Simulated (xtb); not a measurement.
xtb 6.7.1, GFN2-xTB: Ag(hfac)(VTMS) (C=C[Si](C)(C)C.FC(F)(F)C1=CC(=[O]->[Ag][O]1)C(F)(F)F), 33 atoms. The geometry is a generated start, not checked to be a minimum at this level.

```
Quantity                                                                                                        Value
------------------------  -------------------------------------------------------------------------------------------
method                                                                                                       GFN2-xTB
--acc                                                                                                     1 (default)
--etemp (K)                                                                                             300 (default)
detailed input (--input)  none: ANC optimiser, Lindh (1995) Hessian, microcycle=20, maxdispl=1.0, hlow=0.01 (default)
basis functions                                                                                                   105
valence electrons                                                                                                 122
```

Charge 0 and multiplicity 1 are set for this test and not shown to be the ground state.

The structure is relaxed from this start with --opt LEVEL for the levels crude, sloppy, loose, lax, normal, tight, vtight, extreme, once each. Up to the end of the extreme run atoms move by at most 2.7 Å along an axis.

Task: What is the loosest level that ends within 20 meV of the extreme run, and how many cycles does it take?

Result: lax: 45 cycles against 122, ending 8.3 meV above.

```json
[
 {"level": "crude", "cycles": "1", "energy above the extreme run (meV)": "170", "gradient norm (eV/Å)": "0.16"},
 {"level": "sloppy", "cycles": "1", "energy above the extreme run (meV)": "170", "gradient norm (eV/Å)": "0.16"},
 {"level": "loose", "cycles": "1", "energy above the extreme run (meV)": "170", "gradient norm (eV/Å)": "0.16"},
 {"level": "lax", "cycles": "45", "energy above the extreme run (meV)": "8.3", "gradient norm (eV/Å)": "0.098"},
 {"level": "normal", "cycles": "64", "energy above the extreme run (meV)": "1.5", "gradient norm (eV/Å)": "0.020"},
 {"level": "tight", "cycles": "68", "energy above the extreme run (meV)": "1.3", "gradient norm (eV/Å)": "0.0097"},
 {"level": "vtight", "cycles": "94", "energy above the extreme run (meV)": "0.27", "gradient norm (eV/Å)": "0.0036"},
 {"level": "extreme", "cycles": "122", "energy above the extreme run (meV)": "—", "gradient norm (eV/Å)": "0.0023"}
]
```
